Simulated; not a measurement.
# Effect of biaxial strain −2.00 %, plane normal [001], relaxed out of plane on ZnSe

Take ZnSe in the zinc blende structure (space group F-43m, No. 216; a = 5.7330 Å) as the base. Axes: x, y, z lie along the cube axes.

Perturbation: biaxial strain −2.00 %, plane normal [001], relaxed out of plane (Cartesian); in-plane vectors clamped, the third vector and the atoms free.

Method: PBE (plane waves to 420 eV, PAW, no spin-orbit coupling). Γ-centred 10×10×10 mesh, Fermi–Dirac width 0.05 eV.

Volume per atom: 23.12 Å³ (base 23.55 Å³)
Space group: I-4m2 (No. 119) (base F-43m (No. 216))
Shortest interatomic distance: 2.468 Å (base 2.482 Å)
Energy relative to the base (free energy F): +4.5 meV/atom
Pressure (mean of the normal stresses, compression positive): 1.05 GPa (base 0.00 GPa)
Band gap: 1.16 eV (base 1.15 eV)
Gap character: direct at Γ (base direct at Γ)
Valence-band top at Γ (three highest levels, from the VBM): 0.00, 0.00, -0.17 eV (base 0.00, 0.00, 0.00 eV)
Valley order (the lowest conduction-band minima on the path, energy above the VBM, named in the base's zone): Γ 1.16 eV; L along [111] 2.44 eV (base Γ 1.15 eV; L along ⟨111⟩ 2.49 eV)
Out-of-plane strain: +2.23 %
Ratio −ε⊥/ε∥: 1.11
Mean in-plane stress (compression positive): +1.6 GPa

Final structure (turned so that z lies along the plane normal):

```xyz
2
Lattice="3.9728 0.0000 0.0000 0.0000 3.9728 0.0000 1.9864 -1.9864 2.9303" Properties=species:S:1:pos:R:3 pbc="T T T"
Zn     0.0000     0.0000     0.0000
Se     3.9728     1.9864     1.4651
```

Cost of the whole job for the changed cell (relaxation, final SCF and bands): around 30 core-seconds (rough).

Gaps are read on the SCF mesh and a high-symmetry path. No phonon test of stability was made. Labels are those of the standard path for the cell's own space group.

The program is a quantum-chemistry and plane-wave code.
